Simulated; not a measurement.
The reference is Be in the hcp (Mg type) structure (space group P6_3/mmc, No. 194; a = 2.263 Å, c = 3.566 Å; relaxed with 0.1 eV smearing). Axes: x lies along a and z along c of the hexagonal cell.

All numbers come from PBE (PAW; 420 eV plane waves; spin-orbit coupling left out).

Before the change:

| Item | Result |
|---|---|
| Shortest interatomic distance | 2.211 Å |

The change: uniaxial strain ε_zz = −1.00 %, all other strain components held at zero; the atoms relax in the strained cell.

Problem. What happens to the stress?

Solution. The stress (xx, yy, zz, yz, xz, xy; compression positive) amounts to (0.1, 0.1, 3.9, 0.0, 0.0, 0.0) GPa.

Problem. Estimate the effect on the shortest interatomic distance.

Solution. The shortest interatomic distance shrinks by 0.0144 Å to 2.196 Å.

Whether these cells are dynamically stable was not tested.
